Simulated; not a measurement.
Starting geometry of a relaxation of a model of amorphous Si₃₀N₄₄Ti₃, as a machine-learned potential (CHGNet) left it. It is a model cell: composition and starting density were chosen by hand, and all elements were melted together.

```xyz
77
Lattice="9.5522 0.0000 0.0000 0.0000 9.5522 0.0000 0.0000 0.0000 9.5522" Properties=species:S:1:pos:R:3 pbc="T T T"
Si     8.5067     7.6940     7.2313
Si     3.0808     5.1239     8.5861
Si     3.6238     8.0519     8.2828
Si     0.8238     3.2293     8.8215
Si     6.3681     7.7843     0.1261
Si     8.2094     5.4433     9.2306
Si     2.2041     9.1212     1.1745
Si     2.0483     7.0903     3.4851
Si     0.1419     1.5381     1.8419
Si     2.5343     9.1454     5.6720
Si     6.6147     8.6502     5.0307
Si     2.9940     4.4287     1.5034
Si     6.6375     4.3268     5.1905
Si     6.8910     0.4306     2.3145
Si     7.0685     1.4919     5.0990
Si     1.8842     6.4446     6.4142
Si     7.1029     2.6083     0.5420
Si     4.2509     1.7630     1.4285
Si     3.0225     1.2362     8.2256
Si     7.7454     2.9649     7.4230
Si     0.2036     1.0624     6.5845
Si     2.5730     3.5068     6.3482
Si     2.2088     1.6358     4.2376
Si     5.8343     6.5665     3.1640
Si     3.7715     6.7116     1.2328
Si     9.4396     5.0286     6.4428
Si     4.2486     9.0982     3.4333
Si     5.8216     0.6247     7.7901
Si     8.4873     6.5471     4.3828
Si     4.5827     3.4863     3.9397
N      7.1307     4.2279     0.0787
N      5.4316     2.4948     0.5372
N      6.2715     0.3462     6.1652
N      0.1194     2.0503     0.1782
N      2.8340     5.8701     2.4706
N      6.1560     2.7963     4.4555
N      4.5710     1.7618     7.8177
N      3.5266     0.4962     4.6169
N      2.9501     1.0326     0.4515
N      3.1876     2.9921     4.8854
N      0.3658     6.9826     3.5502
N      5.2972     7.9223     4.1588
N      9.0663     4.1334     7.9382
N      1.6077     2.2582     7.4692
N      9.1800     9.2896     7.5857
N      7.4997     6.6471     3.0333
N      1.1883     0.6036     5.3299
N      9.2957     6.1195     0.7514
N      7.4085     8.8615     1.0151
N      4.1352     5.1954     0.3492
N      3.7897     3.1662     2.3885
N      1.5050     4.7857     5.9790
N      7.2662     1.6091     8.5258
N      2.8152     8.4640     2.6763
N      1.9005     4.2661     0.0628
N      8.2996     4.9681     5.1489
N      3.0947     6.5506     7.6189
N      7.8725     1.8010     1.8705
N      1.2056     1.9882     2.9812
N      0.4793     9.3255     1.3344
N      2.4418     7.4689     5.1682
N      7.4841     6.9217     8.5163
N      5.1248     0.5384     2.3117
N      7.7884     7.5849     5.6482
N      5.3028     8.6361     8.5523
N      2.8736     7.8229     0.2510
N      3.6784     4.0509     7.4606
N      8.4571     2.1022     6.0730
N      0.2674     6.6225     7.0196
N      7.3986     0.2280     3.9445
N      6.4889     3.9788     6.9034
N      5.4050     5.1030     4.1270
N      2.8251     9.2692     7.3865
N      5.4170     7.0893     1.5013
Ti     8.9202     7.4215     1.8697
Ti     5.2752     3.6428     8.4994
Ti     8.7677     0.3150     9.3754
```

Computed with PBE, scalar-relativistic without spin-orbit coupling (plane waves to 420 eV, PAW). Sampling: the zone centre alone; Fermi-Dirac width 0.02 eV; no spin polarisation. The cell may change its volume and shape.

Neighbours within Si-Si 2.60 Å, Si-N 2.28 Å, Si-Ti 2.78 Å, N-N 1.70 Å, N-Ti 2.54 Å, Ti-Ti 3.12 Å count as bonded. Two cations that share two anions don't count as bonded, nor two that share one unless they lie closer than Si-Si 2.38 Å, Si-Ti 2.71 Å, Ti-Ti 3.04 Å.

Q: What does the relaxation do?

A: The energy falls by 23 meV/atom in 14 steps, and the largest force component goes from 0.90 to 0.028 eV/Å. Self-consistency was reached. The volume changes by +3.5 %, to 901.7 Å³ (the energy change holds a step of up to some meV/atom where a fresh plane-wave basis is taken at the new cell). Stress components of up to 0.0 GPa stay. Mean coordination at one set of cut-offs (metal atoms count anions alone where O, N, F or Cl are present): Si 4.00 to 4.00, N 3.09 to 3.05, Ti 5.33 to 4.67. A later run seeded with moments lost them.

Q: Which 6 atoms move most, and how (Å, apart from the cell's own change and a common shift)?

A: 
```
atom     dx     dy     dz
----  -----  -----  -----
N43    0.15  -0.39  -0.25
Ti76   0.05  -0.29  -0.38
Si6   -0.08   0.31   0.35
N50   -0.20   0.19   0.24
N48    0.05   0.29   0.18
N31    0.32   0.03  -0.03
```
